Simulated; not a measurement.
A 215-atom cell of Si vacancy + Sb on the Si site in silicon, charge 0, off equilibrium (a step of a relaxation). Computed with PBE, PAW (plane waves to 420 eV). Γ-point k-points, spin-polarised from a moment of 1 μB. The relaxation began from host sites, with small random moves.

```
215
Lattice="16.410 0.000 0.000 0.000 16.410 0.000 0.000 0.000 16.410" Properties=species:S:1:pos:R:3 pbc="T T T"
Si    -0.028     2.756     2.784
Sb     1.379     1.319     1.401
Si     1.368     4.112     4.103
Si     2.787     0.022     2.714
Si     2.746     2.739    -0.059
Si     4.101     1.375     4.106
Si     4.104     4.097     1.361
Si     0.002    -0.005     5.463
Si    -0.003     2.739     8.197
Si     1.369     1.368     6.829
Si     1.373     4.107     9.567
Si     2.726     0.001     8.207
Si     2.730     2.740     5.465
Si     4.109     1.361     9.570
Si     4.104     4.107     6.830
Si     0.007     0.003    10.945
Si     0.005     2.728    13.677
Si     1.360     1.370    12.304
Si     1.362     4.107    15.048
Si     2.735    -0.009    13.672
Si     2.741     2.732    10.947
Si     4.095     1.363    15.039
Si     4.102     4.094    12.311
Si     0.007     5.475    -0.001
Si     0.009     8.203     2.736
Si     1.361     6.832     1.365
Si     1.372     9.569     4.095
Si     2.743     5.466     2.734
Si     2.738     8.202    -0.008
Si     4.094     6.839     4.100
Si     4.104     9.571     1.359
Si    -0.007     5.474     5.474
Si    -0.009     8.203     8.205
Si     1.365     6.843     6.831
Si     1.375     9.576     9.568
Si     2.727     5.469     8.208
Si     2.731     8.199     5.475
Si     4.103     6.833     9.580
Si     4.109     9.568     6.834
Si     0.005     5.472    10.947
Si    -0.003     8.200    13.682
Si     1.366     6.846    12.304
Si     1.373     9.574    15.050
Si     2.736     5.465    13.667
Si     2.738     8.200    10.947
Si     4.108     6.840    15.036
Si     4.097     9.568    12.302
Si     0.001    10.948    -0.003
Si    -0.003    13.666     2.736
Si     1.374    12.307     1.361
Si     1.374    15.038     4.107
Si     2.739    10.948     2.736
Si     2.728    13.673     0.005
Si     4.105    12.301     4.096
Si     4.108    15.042     1.374
Si    -0.001    10.933     5.476
Si     0.004    13.667     8.205
Si     1.375    12.309     6.841
Si     1.376    15.045     9.573
Si     2.734    10.939     8.196
Si     2.740    13.677     5.477
Si     4.101    12.299     9.569
Si     4.095    15.045     6.833
Si    -0.009    10.939    10.941
Si     0.004    13.681    13.681
Si     1.364    12.313    12.313
Si     1.382    15.101    15.037
Si     2.732    10.945    13.682
Si     2.726    13.675    10.941
Si     4.096    12.306    15.037
Si     4.103    15.034    12.308
Si     5.461    -0.001     0.002
Si     5.473     2.728     2.739
Si     6.841     1.372     1.374
Si     6.836     4.104     4.094
Si     8.206     0.007     2.740
Si     8.203     2.739     0.008
Si     9.565     1.366     4.107
Si     9.567     4.105     1.361
Si     5.468    -0.001     5.479
Si     5.467     2.737     8.197
Si     6.845     1.372     6.839
Si     6.840     4.095     9.577
Si     8.197    -0.005     8.206
Si     8.203     2.726     5.469
Si     9.580     1.368     9.567
Si     9.571     4.094     6.835
Si     5.472    -0.006    10.946
Si     5.479     2.735    13.677
Si     6.841     1.360    12.304
Si     6.838     4.106    15.034
Si     8.210     0.006    13.679
Si     8.213     2.731    10.938
Si     9.575     1.361    15.037
Si     9.580     4.100    12.304
Si     5.463     5.467     0.005
Si     5.465     8.212     2.734
Si     6.845     6.836     1.363
Si     6.839     9.575     4.111
Si     8.202     5.464     2.741
Si     8.209     8.213     0.002
Si     9.564     6.841     4.101
Si     9.576     9.575     1.375
Si     5.461     5.471     5.469
Si     5.478     8.209     8.204
Si     6.829     6.839     6.839
Si     6.836     9.568     9.565
Si     8.201     5.468     8.213
Si     8.204     8.214     5.473
Si     9.574     6.843     9.565
Si     9.581     9.576     6.835
Si     5.466     5.476    10.934
Si     5.473     8.202    13.667
Si     6.831     6.844    12.308
Si     6.833     9.565    15.043
Si     8.211     5.476    13.672
Si     8.208     8.200    10.947
Si     9.574     6.836    15.051
Si     9.581     9.570    12.309
Si     5.462    10.943     0.004
Si     5.465    13.668     2.733
Si     6.837    12.299     1.365
Si     6.835    15.050     4.098
Si     8.213    10.938     2.730
Si     8.199    13.679    -0.005
Si     9.576    12.301     4.097
Si     9.579    15.036     1.370
Si     5.477    10.944     5.465
Si     5.463    13.670     8.206
Si     6.843    12.300     6.837
Si     6.829    15.039     9.571
Si     8.202    10.942     8.213
Si     8.202    13.682     5.475
Si     9.580    12.305     9.568
Si     9.571    15.040     6.829
Si     5.464    10.937    10.934
Si     5.479    13.674    13.674
Si     6.834    12.301    12.303
Si     6.836    15.047    15.035
Si     8.200    10.945    13.670
Si     8.203    13.677    10.948
Si     9.568    12.301    15.047
Si     9.564    15.039    12.309
Si    10.939     0.001    -0.009
Si    10.933     2.736     2.729
Si    12.299     1.369     1.365
Si    12.310     4.105     4.111
Si    13.672     0.003     2.727
Si    13.668     2.738     0.005
Si    15.036     1.372     4.099
Si    15.042     4.109     1.361
Si    10.940     0.000     5.461
Si    10.949     2.735     8.203
Si    12.308     1.369     6.846
Si    12.313     4.106     9.566
Si    13.679    -0.007     8.208
Si    13.671     2.734     5.462
Si    15.041     1.359     9.571
Si    15.048     4.099     6.831
Si    10.945     0.005    10.935
Si    10.934     2.728    13.676
Si    12.311     1.360    12.304
Si    12.315     4.105    15.038
Si    13.668    -0.002    13.670
Si    13.672     2.737    10.932
Si    15.036     1.308    15.035
Si    15.035     4.097    12.309
Si    10.946     5.474    -0.006
Si    10.937     8.201     2.743
Si    12.316     6.838     1.371
Si    12.306     9.565     4.107
Si    13.675     5.476     2.728
Si    13.678     8.208    -0.008
Si    15.048     6.834     4.109
Si    15.050     9.568     1.370
Si    10.934     5.468     5.464
Si    10.933     8.210     8.205
Si    12.301     6.837     6.831
Si    12.306     9.581     9.570
Si    13.679     5.478     8.205
Si    13.669     8.208     5.464
Si    15.034     6.840     9.571
Si    15.038     9.577     6.844
Si    10.939     5.472    10.931
Si    10.948     8.204    13.680
Si    12.301     6.835    12.301
Si    12.310     9.568    15.035
Si    13.680     5.478    13.675
Si    13.673     8.212    10.945
Si    15.046     6.846    15.042
Si    15.045     9.564    12.306
Si    10.948    10.941    -0.004
Si    10.936    13.675     2.743
Si    12.309    12.315     1.362
Si    12.309    15.051     4.106
Si    13.679    10.948     2.734
Si    13.674    13.682     0.005
Si    15.040    12.299     4.102
Si    15.001    15.075     1.340
Si    10.947    10.945     5.470
Si    10.939    13.680     8.197
Si    12.315    12.303     6.838
Si    12.312    15.039     9.565
Si    13.669    10.939     8.212
Si    13.672    13.681     5.464
Si    15.040    12.314     9.578
Si    15.039    15.050     6.841
Si    10.948    10.942    10.944
Si    10.934    13.669    13.671
Si    12.315    12.303    12.310
Si    12.310    15.036    15.037
Si    13.672    10.933    13.671
Si    13.681    13.669    10.938
Si    15.050    12.303    15.043
Si    15.047    15.049    12.303
```

### Question
Which atoms (counted from 1) feel the largest forces, and how much energy is released by the end of this relaxation?

### Answer

```
atom     Fx     Fy     Fz  size (eV/Å)
----  -----  -----  -----  -----------
Sb2   -2.22  -0.39  -2.32         3.23
Si4    1.52  -1.69   2.29         3.23
Si5    0.92   1.06  -0.10         1.41
Si1   -0.55   1.10   0.67         1.39
Si67  -0.47  -0.42   0.09         0.64
Si49  -0.07   0.43  -0.37         0.57
```
Relaxation lowers the energy by 1.11 eV.
